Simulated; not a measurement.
## Amorphous Zr$_{20}$O$_{45}$P$_{2}$

A CHGNet melt-quench gave the starting glass, which DFT then relaxed. O atoms were pushed apart under 1.9 Å during the dynamics, to hinder bonds among them. The hot cell started wider than the set density and was brought back towards it in steps. It is the lowest in DFT energy of 2 quenches. It is a model cell: composition and starting density were chosen by hand, and all elements were melted together. No dispersion term was used.

Methods: PBE, scalar-relativistic without spin-orbit coupling; r2SCAN, scalar-relativistic without spin-orbit coupling; HSE06, scalar-relativistic without spin-orbit coupling. Geometry, pressure, stress and energy are those of the PBE run. Its sampling: a 2×2×2 Γ-centred mesh; Fermi-Dirac width 0.02 eV; no spin polarisation. Other functionals are single points at the zone centre (r2SCAN at 500 eV; exact exchange cut at the cell's faces), free to take moments where seeds were set. At PBE the levels at the filled edge of the gap are localised (band-tail or defect states).

The number of atoms in the cell comes out as 67. The density (held, not predicted) is 4.96 g/cm³ and the volume per atom comes out as 87.8 bohr^3. The pressure on a 2×2×2 Γ-centred mesh comes out as -15.6 kbar and the largest force and stress component on that mesh (the relaxation ran on the zone centre alone) comes out as 0.11 eV/Å and 1.6 GPa. The energy relative to monoclinic ZrO2 + P2O5 (Fdd2) (lowest mix at this level among the phases computed, not always the ambient ones) is 0.104 eV/atom, the level gap on a 2×2×2 Γ-centred mesh (PBE) comes out as 3.66 eV and the level gap at the zone centre (PBE) comes out as 3.72 eV. The level gap at the zone centre (r2SCAN) comes out as 4.17 eV and the level gap at the zone centre (HSE06) is 5.24 eV.

Neighbours within Zr-Zr 3.41 Å, Zr-O 2.74 Å, Zr-P 2.88 Å, O-O 1.58 Å, O-P 2.08 Å, P-P 2.50 Å count as bonded. Two cations that share two anions don't count as bonded, nor two that share one unless they lie closer than Zr-Zr 3.32 Å, Zr-P 2.80 Å, P-P 2.29 Å.

| Item | Value |
|---|---|
| Mean coordination of Zr by anions | 6.30 (4 with 5, 7 with 6, 8 with 7, 1 with 8) |
| Mean coordination of O | 2.98 (9 with 2, 29 with 3, 6 with 4, 1 with 5) |
| Mean coordination of P by anions | 4.00 (2 with 4) |
| Mean Zr-O bond | 2.170 Å (spread 0.150 Å, 126 counted) |
| Mean O-P bond | 1.553 Å (spread 0.021 Å, 8 counted) |

Its density started from a set value of 4.96 g/cm³. The simulated quench (nominally 300 K/ps over its main leg) is rapid and tends to freeze in more defects than a deposited or slowly cooled glass has. One small periodic cell is one sample of the glass; other quenches scatter about these values. The volume was held where the preparation left it and the shape relaxed, at a PBE pressure of -1.6 GPa (tension). Stress components on the final sampling reach 1.6 GPa.
